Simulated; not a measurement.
A free zigzag chain of Pt atoms, off equilibrium:

```xyz
2
Lattice="12.5000 0.0000 0.0000 0.0000 11.0000 0.0000 0.0000 0.0000 4.0800" Properties=species:S:1:pos:R:3 pbc="T T T"
Pt     5.5900     5.5000     0.0000
Pt     6.9100     5.5000     2.0400
```
Starting moments (μB, in the order of the record's atoms Pt Pt): 0.5 0.5.

These are PBE (plane waves to 420 eV, PAW) values and carry that method's errors. Mesh 1×1×74. Collinear spin, started with parallel moments. Periodic along z alone, with about 11 Å of vacuum beside it. A hypothetical model. Values not marked SOC lack spin–orbit coupling. Fermi–Dirac width 0.02 eV.

**Question.** What forces act on the atoms (eV/Å, in the order given)?

**Answer.** 
```csv
atom,Fx,Fy,Fz
Pt1,1.708,0.000,0.000
Pt2,-1.708,0.000,0.000
```
